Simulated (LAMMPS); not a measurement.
One set-up with several potentials: 320 Ni atoms arriving one at a time, 3 ps apart with 0.2 eV each, on 1008 to 1014 Å² (depending on the potential) of the (001) face of Ni (fcc) held at 350 K.

The levels:
- EAM-type CuNi.eam.alloy: classical MD, pair style eam/alloy, file CuNi.eam.alloy (LAMMPS); Onat and Durukanoglu, J Phys Cond Matt, 26, 035404 (2014)
- EAM-type Ni.adp: classical MD, pair style adp, file Ni.adp (LAMMPS); Mishin et al, Acta Mater, 53, 4029 (2005)
- EAM-type NiAlH_jea.eam.alloy: classical MD, pair style eam/alloy, file NiAlH_jea.eam.alloy (LAMMPS); Moody and Baskes, Modell Sim Mater Sci Eng, 3, 289-307 (1995)
- EAM-type smf7: classical MD, pair style eam, the elements' _smf7.eam files (smf7) (LAMMPS); Foiles, Phys Rev B 32, 7685 (1985)
- EAM-type universal-3 set of Foiles, Baskes and Daw: classical MD, pair style eam, the elements' _u3.eam files (universal-3 set of Foiles, Baskes and Daw) (LAMMPS); Foiles et al, Phys Rev B, 33, 7983 (1986)

| potential | height | roughness |
|---|---|---|
| EAM-type CuNi.eam.alloy | 3.8 Å | 0.84 Å |
| EAM-type Ni.adp | 4.4 Å | 1.1 Å |
| EAM-type NiAlH_jea.eam.alloy | 3.8 Å | 0.97 Å |
| EAM-type smf7 | 4.2 Å | 0.99 Å |
| EAM-type universal-3 set of Foiles, Baskes and Daw | 4.0 Å | 1.2 Å |

Height is the mean height above the old surface, and roughness the rms spread of the tops of 6 × 6 columns. Each row is a single run on a small area, so differences between the rows may be chance and don't rank the potentials.

Caution: growth rates of MD are many orders above those of real deposition.
